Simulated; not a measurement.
## BaS: response to strain

Consider BaS in the rock salt structure (space group Fm-3m, No. 225; a = 6.429 Å). Axes: x, y, z lie along the cube axes.

Strains are applied to the cell and any free atomic positions relax; under biaxial strain the out-of-plane vector relaxes too.

The values are results of PBE (PAW; 420 eV plane waves; no spin-orbit coupling), not measurements.

Candidates:
(a) biaxial strain −1.50 %, plane normal [001], relaxed out of plane
(b) biaxial strain +0.50 %, plane normal [001], relaxed out of plane
(c) biaxial strain −2.00 %, plane normal [001], relaxed out of plane
(d) biaxial strain −3.00 %, plane normal [001], relaxed out of plane

Before the change:

- Band gap = 2.23 eV

Problem. Order them by band gap, lowest first.

Solution. (d) biaxial strain −3.00 %, plane normal [001], relaxed out of plane (2.11 eV), (c) biaxial strain −2.00 %, plane normal [001], relaxed out of plane (2.15 eV), (a) biaxial strain −1.50 %, plane normal [001], relaxed out of plane (2.17 eV), (b) biaxial strain +0.50 %, plane normal [001], relaxed out of plane (2.23 eV)

Stability against distortions was not tested.
